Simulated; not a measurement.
Worked example: relaxation of cell and atoms of CsVN2 (Fd-3m, 8 atoms in the cell).

Method: PBEsol, default PAW files made with PBE (plane waves).

The change in words: atoms on their sites; basis.ecutwfc: 420 eV → 210 eV; relax: default → cell and atoms. Reference geometry:
```yaml
crystal:
  lattice:
    - [0.00000, 4.19280, 4.19280]
    - [4.19280, 0.00000, 4.19280]
    - [4.19280, 4.19280, 0.00000]
  atoms:
    - { symbol: Cs, position: [0.25344, 0.25344, 0.25344] }
    - { symbol: Cs, position: [0.00000, 0.00000, 0.00000] }
    - { symbol: V, position: [0.75000, 0.75000, 0.75000] }
    - { symbol: V, position: [0.50000, 0.50000, 0.50000] }
    - { symbol: N, position: [0.62500, 0.62500, 0.62500] }
    - { symbol: N, position: [0.12500, 0.62500, 0.62500] }
    - { symbol: N, position: [0.62500, 0.62500, 0.12500] }
    - { symbol: N, position: [0.62500, 0.12500, 0.62500] }
```

Reference input (self-consistent single point, DFT, PBEsol, plane waves, default PAW files made with PBE): basis.ecutwfc = 420 eV; kpoints.mp_grid.grid = 4 4 4; hamiltonian.xc = pbesol; hamiltonian.pseudopotentials = {kind: paw} (the program's default PAW files); scf.occupations.method = fixed. This run's input differs from it in these lines:

Input:
```diff
@@ -6,3 +6,3 @@
   atoms:
-    - { symbol: Cs, position: [0.253443, 0.253443, 0.253443] }
+    - { symbol: Cs, position: [0.250000, 0.250000, 0.250000] }
     - { symbol: Cs, position: [0.000000, 0.000000, 0.000000] }
@@ -15,3 +15,3 @@
 basis:
-  ecutwfc: 420.0
+  ecutwfc: 210.0
 kpoints:
@@ -23,2 +23,4 @@
   occupations: { method: fixed }
+relax:
+  cell: {}
 output:
```

The program printed (abridged):

```
   [... SCF lines of the steps left out ...]
relax step   1: F+E_penalty+E_count = -18442.01616950 eV  Δ(F+E_penalty+E_count) = +0.000e0 eV  max|allowed force component| = 3.253e-18 eV/Å  Δτ_max = 0.0000 Å  P = +1.647 GPa  Ω = 147.415 Å³  (9 SCF iters, dr2 threshold 1.00e-7 eV, accepted)
relax step   2: F+E_penalty+E_count = -18441.14428700 eV  Δ(F+E_penalty+E_count) = +8.719e-1 eV  max|allowed force component| = 6.722e-18 eV/Å  Δτ_max = 0.0000 Å  P = -1.909 GPa  Ω = 148.986 Å³  energy of the carried Pulay correction = -8.705e-1 eV  [...]
   [... lines left out ...]
relax step 120: F+E_penalty+E_count = -18442.28182160 eV  Δ(F+E_penalty+E_count) = +1.489e-2 eV  max|allowed force component| = 5.204e-18 eV/Å  Δτ_max = 0.0000 Å  P = +0.028 GPa  Ω = 149.694 Å³  energy of the carried Pulay correction = -1.490e-2 eV  [...]
relax step 121: F+E_penalty+E_count = -18442.28182160 eV  Δ(F+E_penalty+E_count) = +0.000e0 eV  max|allowed force component| = 6.433e-18 eV/Å  Δτ_max = 0.0000 Å  P = +0.056 GPa  Ω = 149.694 Å³  stress off target by 5.62e-2 GPa  SCF on the basis [...]
basis re-selected at this cell: Δ(F+E_penalty+E_count) = +0.000e0 eV, ΔP = +0.028 GPa vs the last step
   [... lines left out ...]
Free energy (F): -18442.281822 eV
Fermi energy:    7.911444 eV
Error: variable-cell relaxation did not converge after 121 `relax_step` rows, as none of its last 52 fresh-basis SCF(s) at a relaxed cell met both thresholds with a finite energy. The last misses `relax.cell.stress_tol`: largest allowed force component 6.43e-18 eV/Å (`relax.f_tol` 1.00e-2 eV/Å), stress off the target on the free part of the cell 5.62e-2 GPa (`relax.cell.stress_tol` 5.00e-2 GPa), F+E_penalty+E_count -18442.28182160 eV. The closest is row 40, whose structure comes with this error. Larger ratio of force or stress to its threshold at each such SCF whose figures are numbers: 17.695, 9.437, 4.986, 1.922, 1.614, 1.286, 2.472, 1.282, 1.163, 2.443, 1.246, 1.168, 2.421, [...]
  cell:  # Å, volume = 149.6970 Å³
   [... lines left out ...]
    - [-1.0115105091943453e-33, 4.214321458681189, 4.214321458681189]
    - [4.214321458681189, 1.270657946179893e-33, 4.214321458681189]
    - [4.214321458681189, 4.214321458681189, 6.215159652312408e-33]
  atoms:
    - { symbol: Cs, position: [0.25, 0.25, 0.25] }
    - { symbol: Cs, position: [-3.577365690356561e-34, 2.8908935157967753e-34, 3.30041618462416e-34] }
    - { symbol: V, position: [0.7500000000000002, 0.7500000000000002, 0.7500000000000002] }
    - { symbol: V, position: [0.5, 0.5, 0.5] }
    - { symbol: N, position: [0.6250000000000001, 0.6250000000000001, 0.6250000000000001] }
    - { symbol: N, position: [0.1250000000000001, 0.6250000000000001, 0.6250000000000001] }
    - { symbol: N, position: [0.6250000000000001, 0.6250000000000001, 0.1250000000000001] }
    - { symbol: N, position: [0.6250000000000001, 0.1250000000000001, 0.6250000000000001] }
```

The relaxation ended unconverged. 

The starting cell comes from a database of computed structures (which also holds hypothetical and non-ambient phases and stackings), without a prior relaxation at this level. Its lattice was rescaled by up to half a per cent. The cutoff is half the default (420 eV), and the growth of the cell is an artefact of it: at 420 eV the starting lattice, with one Cs atom slightly displaced, has a pressure of -3.9 GPa, so it would shrink. The printed cell is no relaxed structure to build on.

Cost on one core of a shared machine: roughly 3 min.
